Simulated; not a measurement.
Density of states of Rb2TcF6 (P-3m1, 9 atoms in the cell).

```xyz
9
Lattice="5.8705 0.0000 0.0000 -2.9352 5.0840 0.0000 0.0000 0.0000 4.6962" Properties=species:S:1:pos:R:3 pbc="T T T"
Tc     0.0000     0.0000     0.0000
F      1.3812     0.7974     1.0468
F      4.4893     0.7974     1.0468
F      2.9352     3.4891     1.0468
F      0.0000     1.5948     3.6494
F     -1.5541     4.2866     3.6494
F      1.5541     4.2866     3.6494
Rb     0.0000     3.3893     1.4103
Rb     2.9352     1.6947     3.2859
```

Method: PBEsol, default PAW files made with PBE (plane waves).

SCF settings: kpoints.mp_grid.grid = 5 5 5; hamiltonian.xc = pbesol; hamiltonian.pseudopotentials = {kind: paw} (the program's default PAW files); scf.occupations.method = methfessel_paxton; scf.occupations.width = 0.05 eV. Keys of the DOS step: output.dos.nscf_kmesh.grid = 5 5 5.

The starting cell comes from a database of published, mostly measured structures (it also holds non-ambient and calculated ones), without a prior relaxation at this level. Its lattice was rescaled by a random factor within 2.5 % of one. Spin polarisation is off; with an odd number of electrons in the cell that forces a metal, and a magnetic state may lie lower.

Total DOS (both spins), as means of the tabulated values in each energy bin; the zero is the program's Fermi level or highest filled level, and the curve is cut to this window:

```tsv
E (eV)	states/eV/cell
-7.88	0.00
-7.62	16.0
-7.38	0.00
-7.12	7.74
-6.88	10.5
-6.62	11.2
-6.38	2.54
-6.12	1.98
-5.88	17.2
-5.62	4.83
-5.38	10.7
-5.12	18.1
-4.88	17.1
-4.62	16.1
-4.38	9.98
-4.12	0.00
-3.88	0.00
-3.62	0.00
-3.38	0.00
-3.12	0.00
-2.88	0.00
-2.62	0.00
-2.38	0.00
-2.12	0.00
-1.88	0.00
-1.62	0.00
-1.38	0.00
-1.12	0.00
-0.88	0.00
-0.62	0.00
-0.38	0.00
-0.12	11.6
0.12	12.4
0.38	0.00
0.62	0.00
0.88	0.00
```

The two bins on either side of zero hold about 12 states/eV/cell each: a narrow, partly filled band, as expected without spin polarisation.

Keys are those of the program.
